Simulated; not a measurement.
## Pressure series in PbO2

Base system: PbO2 in the rutile structure (space group P4_2/mnm, No. 136; a = 4.998 Å, c = 3.412 Å).

Cell and atoms are relaxed at each pressure.

Calculations: DFT with PBEsol, PAW potentials and a 420 eV plane-wave cutoff, no spin-orbit coupling.

```
pressure (GPa)  volume per atom (Å³/atom)
--------------  -------------------------
-2                                 14.444
-1                                 14.321
0                                  14.205
0.3                                14.171
0.7                                14.127
3                                  13.890
5                                       ?
7.5                                13.486
10                                 13.289
```

### Question
Fit the third-order Birch–Murnaghan form P(V) = (3B₀/2)[(V₀/V)^(7/3) − (V₀/V)^(5/3)]·[1 + (3/4)(B₀′ − 4)((V₀/V)^(2/3) − 1)] (squares taken in P) to the rows shown and predict the withheld row.

### Answer
Least squares on the printed values gives V₀ = 14.205 Å³/atom, B₀ = 126 GPa, B₀′ = 5.3; this predicts 13.701 Å³/atom, and the run gives 13.702 Å³/atom, in agreement.

Load acts through the strain it causes; cell and atoms are relaxed under it. Whether these cells are dynamically stable was not tested. No other phases were tried under pressure. All final runs are without spin polarisation.
